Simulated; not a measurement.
Start of a relaxation of GaN/Al0.375Ga0.625N wurtzite (0001) superlattice on GaN (the alloy is one fixed pattern in a 16-atom cell, repeated, and so ordered):

```yaml
crystal:
  lattice:
    - [6.43629, 0.00000, 0.00000]
    - [-3.21814, 5.57399, 0.00000]
    - [0.00000, 0.00000, 31.09975]
  atoms:
    - { symbol: Ga, position: [0.16667, 0.33333, 0.00000] }
    - { symbol: Ga, position: [0.16667, 0.83333, 0.00000] }
    - { symbol: Ga, position: [0.66667, 0.33333, 0.00000] }
    - { symbol: Ga, position: [0.66667, 0.83333, 0.00000] }
    - { symbol: N, position: [0.16667, 0.33333, 0.06340] }
    - { symbol: N, position: [0.16667, 0.83333, 0.06340] }
    - { symbol: N, position: [0.66667, 0.33333, 0.06340] }
    - { symbol: N, position: [0.66667, 0.83333, 0.06340] }
    - { symbol: Ga, position: [0.33333, 0.16667, 0.08430] }
    - { symbol: Ga, position: [0.33333, 0.66667, 0.08430] }
    - { symbol: Ga, position: [0.83333, 0.16667, 0.08430] }
    - { symbol: Ga, position: [0.83333, 0.66667, 0.08430] }
    - { symbol: N, position: [0.33333, 0.16667, 0.14770] }
    - { symbol: N, position: [0.33333, 0.66667, 0.14770] }
    - { symbol: N, position: [0.83333, 0.16667, 0.14770] }
    - { symbol: N, position: [0.83333, 0.66667, 0.14770] }
    - { symbol: Ga, position: [0.16667, 0.33333, 0.16861] }
    - { symbol: Ga, position: [0.16667, 0.83333, 0.16861] }
    - { symbol: Ga, position: [0.66667, 0.33333, 0.16861] }
    - { symbol: Ga, position: [0.66667, 0.83333, 0.16861] }
    - { symbol: N, position: [0.16667, 0.33333, 0.23201] }
    - { symbol: N, position: [0.16667, 0.83333, 0.23201] }
    - { symbol: N, position: [0.66667, 0.33333, 0.23201] }
    - { symbol: N, position: [0.66667, 0.83333, 0.23201] }
    - { symbol: Ga, position: [0.33333, 0.16667, 0.25291] }
    - { symbol: Ga, position: [0.33333, 0.66667, 0.25291] }
    - { symbol: Ga, position: [0.83333, 0.16667, 0.25291] }
    - { symbol: Ga, position: [0.83333, 0.66667, 0.25291] }
    - { symbol: N, position: [0.33333, 0.16667, 0.31631] }
    - { symbol: N, position: [0.33333, 0.66667, 0.31631] }
    - { symbol: N, position: [0.83333, 0.16667, 0.31631] }
    - { symbol: N, position: [0.83333, 0.66667, 0.31631] }
    - { symbol: Ga, position: [0.16667, 0.33333, 0.33722] }
    - { symbol: Ga, position: [0.16667, 0.83333, 0.33722] }
    - { symbol: Ga, position: [0.66667, 0.33333, 0.33722] }
    - { symbol: Ga, position: [0.66667, 0.83333, 0.33722] }
    - { symbol: N, position: [0.16667, 0.33333, 0.40062] }
    - { symbol: N, position: [0.16667, 0.83333, 0.40062] }
    - { symbol: N, position: [0.66667, 0.33333, 0.40062] }
    - { symbol: N, position: [0.66667, 0.83333, 0.40062] }
    - { symbol: Ga, position: [0.33333, 0.16667, 0.42152] }
    - { symbol: Ga, position: [0.33333, 0.66667, 0.42152] }
    - { symbol: Ga, position: [0.83333, 0.16667, 0.42152] }
    - { symbol: Ga, position: [0.83333, 0.66667, 0.42152] }
    - { symbol: N, position: [0.33333, 0.16667, 0.48492] }
    - { symbol: N, position: [0.33333, 0.66667, 0.48492] }
    - { symbol: N, position: [0.83333, 0.16667, 0.48492] }
    - { symbol: N, position: [0.83333, 0.66667, 0.48492] }
    - { symbol: Ga, position: [0.16667, 0.33333, 0.50583] }
    - { symbol: Ga, position: [0.16667, 0.83333, 0.50583] }
    - { symbol: Al, position: [0.66667, 0.33333, 0.50583] }
    - { symbol: Ga, position: [0.66667, 0.83333, 0.50583] }
    - { symbol: N, position: [0.16667, 0.33333, 0.56776] }
    - { symbol: N, position: [0.16667, 0.83333, 0.56776] }
    - { symbol: N, position: [0.66667, 0.33333, 0.56776] }
    - { symbol: N, position: [0.66667, 0.83333, 0.56776] }
    - { symbol: Ga, position: [0.33333, 0.16667, 0.58819] }
    - { symbol: Ga, position: [0.33333, 0.66667, 0.58819] }
    - { symbol: Al, position: [0.83333, 0.16667, 0.58819] }
    - { symbol: Al, position: [0.83333, 0.66667, 0.58819] }
    - { symbol: N, position: [0.33333, 0.16667, 0.65013] }
    - { symbol: N, position: [0.33333, 0.66667, 0.65013] }
    - { symbol: N, position: [0.83333, 0.16667, 0.65013] }
    - { symbol: N, position: [0.83333, 0.66667, 0.65013] }
    - { symbol: Ga, position: [0.16667, 0.33333, 0.67055] }
    - { symbol: Ga, position: [0.16667, 0.83333, 0.67055] }
    - { symbol: Al, position: [0.66667, 0.33333, 0.67055] }
    - { symbol: Ga, position: [0.66667, 0.83333, 0.67055] }
    - { symbol: N, position: [0.16667, 0.33333, 0.73249] }
    - { symbol: N, position: [0.16667, 0.83333, 0.73249] }
    - { symbol: N, position: [0.66667, 0.33333, 0.73249] }
    - { symbol: N, position: [0.66667, 0.83333, 0.73249] }
    - { symbol: Ga, position: [0.33333, 0.16667, 0.75291] }
    - { symbol: Ga, position: [0.33333, 0.66667, 0.75291] }
    - { symbol: Al, position: [0.83333, 0.16667, 0.75291] }
    - { symbol: Al, position: [0.83333, 0.66667, 0.75291] }
    - { symbol: N, position: [0.33333, 0.16667, 0.81485] }
    - { symbol: N, position: [0.33333, 0.66667, 0.81485] }
    - { symbol: N, position: [0.83333, 0.16667, 0.81485] }
    - { symbol: N, position: [0.83333, 0.66667, 0.81485] }
    - { symbol: Ga, position: [0.16667, 0.33333, 0.83528] }
    - { symbol: Ga, position: [0.16667, 0.83333, 0.83528] }
    - { symbol: Al, position: [0.66667, 0.33333, 0.83528] }
    - { symbol: Ga, position: [0.66667, 0.83333, 0.83528] }
    - { symbol: N, position: [0.16667, 0.33333, 0.89721] }
    - { symbol: N, position: [0.16667, 0.83333, 0.89721] }
    - { symbol: N, position: [0.66667, 0.33333, 0.89721] }
    - { symbol: N, position: [0.66667, 0.83333, 0.89721] }
    - { symbol: Ga, position: [0.33333, 0.16667, 0.91764] }
    - { symbol: Ga, position: [0.33333, 0.66667, 0.91764] }
    - { symbol: Al, position: [0.83333, 0.16667, 0.91764] }
    - { symbol: Al, position: [0.83333, 0.66667, 0.91764] }
    - { symbol: N, position: [0.33333, 0.16667, 0.97957] }
    - { symbol: N, position: [0.33333, 0.66667, 0.97957] }
    - { symbol: N, position: [0.83333, 0.16667, 0.97957] }
    - { symbol: N, position: [0.83333, 0.66667, 0.97957] }
```

These are PBE (plane waves to 420 eV, PAW) values and carry that method's errors. No spin–orbit coupling. Its k-point mesh 4×4×1, Fermi–Dirac width 0.01 eV.

Held fixed: cell quantities a, b, angles; free forces relaxed under 0.025 eV/Å.

### Question
What does it relax into, and how much energy is released?

### Answer
The energy falls by 0.701 eV, and the end has space group Cm, which the start had and the run cannot lower.

```yaml
crystal:
  lattice:
    - [6.43629, 0.00000, 0.00000]
    - [-3.21814, 5.57399, 0.00000]
    - [0.00000, 0.00000, 31.14928]
  atoms:
    - { symbol: Ga, position: [0.16483, 0.33233, 0.00065] }
    - { symbol: Ga, position: [0.16483, 0.83251, 0.00065] }
    - { symbol: Ga, position: [0.66752, 0.33376, 0.00059] }
    - { symbol: Ga, position: [0.66772, 0.83386, 0.00040] }
    - { symbol: N, position: [0.16579, 0.33281, 0.06410] }
    - { symbol: N, position: [0.16579, 0.83299, 0.06410] }
    - { symbol: N, position: [0.66693, 0.33347, 0.06406] }
    - { symbol: N, position: [0.66706, 0.83353, 0.06394] }
    - { symbol: Ga, position: [0.33312, 0.16656, 0.08462] }
    - { symbol: Ga, position: [0.33322, 0.66661, 0.08454] }
    - { symbol: Ga, position: [0.83298, 0.16642, 0.08481] }
    - { symbol: Ga, position: [0.83298, 0.66656, 0.08481] }
    - { symbol: N, position: [0.33328, 0.16664, 0.14814] }
    - { symbol: N, position: [0.33332, 0.66666, 0.14809] }
    - { symbol: N, position: [0.83310, 0.16653, 0.14826] }
    - { symbol: N, position: [0.83310, 0.66657, 0.14826] }
    - { symbol: Ga, position: [0.16667, 0.33339, 0.16880] }
    - { symbol: Ga, position: [0.16667, 0.83328, 0.16880] }
    - { symbol: Ga, position: [0.66645, 0.33323, 0.16888] }
    - { symbol: Ga, position: [0.66639, 0.83319, 0.16888] }
    - { symbol: N, position: [0.16674, 0.33344, 0.23231] }
    - { symbol: N, position: [0.16674, 0.83331, 0.23231] }
    - { symbol: N, position: [0.66663, 0.33332, 0.23236] }
    - { symbol: N, position: [0.66655, 0.83327, 0.23236] }
    - { symbol: Ga, position: [0.33323, 0.16661, 0.25297] }
    - { symbol: Ga, position: [0.33328, 0.66664, 0.25304] }
    - { symbol: Ga, position: [0.83344, 0.16668, 0.25297] }
    - { symbol: Ga, position: [0.83344, 0.66676, 0.25297] }
    - { symbol: N, position: [0.33328, 0.16664, 0.31645] }
    - { symbol: N, position: [0.33339, 0.66669, 0.31657] }
    - { symbol: N, position: [0.83360, 0.16673, 0.31645] }
    - { symbol: N, position: [0.83360, 0.66687, 0.31645] }
    - { symbol: Ga, position: [0.16675, 0.33320, 0.33720] }
    - { symbol: Ga, position: [0.16675, 0.83355, 0.33720] }
    - { symbol: Ga, position: [0.66676, 0.33338, 0.33698] }
    - { symbol: Ga, position: [0.66700, 0.83350, 0.33713] }
    - { symbol: N, position: [0.16681, 0.33308, 0.40075] }
    - { symbol: N, position: [0.16681, 0.83373, 0.40075] }
    - { symbol: N, position: [0.66683, 0.33342, 0.40035] }
    - { symbol: N, position: [0.66728, 0.83364, 0.40063] }
    - { symbol: Ga, position: [0.33446, 0.16723, 0.42144] }
    - { symbol: Ga, position: [0.33384, 0.66692, 0.42116] }
    - { symbol: Ga, position: [0.83309, 0.16701, 0.42129] }
    - { symbol: Ga, position: [0.83309, 0.66608, 0.42129] }
    - { symbol: N, position: [0.34154, 0.17077, 0.48512] }
    - { symbol: N, position: [0.33417, 0.66708, 0.48454] }
    - { symbol: N, position: [0.82960, 0.17040, 0.48483] }
    - { symbol: N, position: [0.82960, 0.65920, 0.48483] }
    - { symbol: Ga, position: [0.16630, 0.33283, 0.50481] }
    - { symbol: Ga, position: [0.16630, 0.83347, 0.50481] }
    - { symbol: Al, position: [0.66773, 0.33386, 0.50487] }
    - { symbol: Ga, position: [0.66813, 0.83407, 0.50505] }
    - { symbol: N, position: [0.15954, 0.32942, 0.56814] }
    - { symbol: N, position: [0.15954, 0.83013, 0.56814] }
    - { symbol: N, position: [0.67484, 0.33742, 0.56656] }
    - { symbol: N, position: [0.67495, 0.83747, 0.56867] }
    - { symbol: Ga, position: [0.33575, 0.16787, 0.58748] }
    - { symbol: Ga, position: [0.33403, 0.66701, 0.58752] }
    - { symbol: Al, position: [0.83232, 0.16750, 0.58721] }
    - { symbol: Al, position: [0.83232, 0.66482, 0.58721] }
    - { symbol: N, position: [0.34155, 0.17077, 0.65089] }
    - { symbol: N, position: [0.33387, 0.66694, 0.65056] }
    - { symbol: N, position: [0.82884, 0.17053, 0.64875] }
    - { symbol: N, position: [0.82884, 0.65831, 0.64875] }
    - { symbol: Ga, position: [0.16448, 0.33180, 0.66999] }
    - { symbol: Ga, position: [0.16448, 0.83268, 0.66999] }
    - { symbol: Al, position: [0.66866, 0.33433, 0.66985] }
    - { symbol: Ga, position: [0.66927, 0.83464, 0.66991] }
    - { symbol: N, position: [0.15866, 0.32881, 0.73326] }
    - { symbol: N, position: [0.15866, 0.82985, 0.73326] }
    - { symbol: N, position: [0.67527, 0.33763, 0.73157] }
    - { symbol: N, position: [0.67544, 0.83772, 0.73359] }
    - { symbol: Ga, position: [0.33572, 0.16786, 0.75245] }
    - { symbol: Ga, position: [0.33392, 0.66696, 0.75235] }
    - { symbol: Al, position: [0.83192, 0.16730, 0.75236] }
    - { symbol: Al, position: [0.83192, 0.66462, 0.75236] }
    - { symbol: N, position: [0.34140, 0.17070, 0.81590] }
    - { symbol: N, position: [0.33369, 0.66685, 0.81540] }
    - { symbol: N, position: [0.82822, 0.17027, 0.81388] }
    - { symbol: N, position: [0.82822, 0.65795, 0.81388] }
    - { symbol: Ga, position: [0.16430, 0.33194, 0.83492] }
    - { symbol: Ga, position: [0.16430, 0.83236, 0.83492] }
    - { symbol: Al, position: [0.66822, 0.33411, 0.83504] }
    - { symbol: Ga, position: [0.66856, 0.83428, 0.83497] }
    - { symbol: N, position: [0.15845, 0.32911, 0.89814] }
    - { symbol: N, position: [0.15845, 0.82935, 0.89814] }
    - { symbol: N, position: [0.67483, 0.33741, 0.89687] }
    - { symbol: N, position: [0.67462, 0.83731, 0.89862] }
    - { symbol: Ga, position: [0.33438, 0.16719, 0.91732] }
    - { symbol: Ga, position: [0.33325, 0.66663, 0.91757] }
    - { symbol: Al, position: [0.83215, 0.16692, 0.91734] }
    - { symbol: Al, position: [0.83215, 0.66523, 0.91734] }
    - { symbol: N, position: [0.33354, 0.16677, 0.98059] }
    - { symbol: N, position: [0.33305, 0.66653, 0.98075] }
    - { symbol: N, position: [0.83244, 0.16668, 0.97884] }
    - { symbol: N, position: [0.83244, 0.66577, 0.97884] }
```
